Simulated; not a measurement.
Base system: GaP in the zinc blende structure (space group F-43m, No. 216; a = 5.438 Å).

Levels (PAW): PBEsol (420 eV, no spin-orbit coupling); PBEsol+SOC (420 eV, with spin-orbit coupling).

The geometry is relaxed with PBEsol.

| Quantity | Result |
|---|---|
| PBEsol lowest conduction level above the VBM at special points | X 1.50 eV; L 1.60 eV; Γ 1.80 eV; K 2.06 eV |
| PBEsol valence-band top at Γ | 0.00, 0.00, 0.00 eV |

### Question
Predict the hole mass, lowest conduction level above the VBM at special points and valence-band top at Γ from PBEsol+SOC.

### Answer
The hole mass (degenerate bands, along [100]) is 0.14, 0.36 mₑ (at Γ); the lowest conduction level above the VBM at special points goes from X 1.50 eV; L 1.60 eV; Γ 1.80 eV; K 2.06 eV to X 1.47 eV; L 1.58 eV; Γ 1.77 eV; K 2.03 eV; the valence-band top at Γ (three highest Kramers pairs, from the VBM) goes from 0.00, 0.00, 0.00 eV to 0.00, 0.00, -0.09 eV. The threefold valence maximum splits by Δso ≈ 0.09 eV.

Single points use the geometry relaxed with PBEsol. Differences between runs with and without spin-orbit coupling are approximate. Masses are band curvatures over ±0.01 Å⁻¹ around the edge. No phonon test of stability was made.
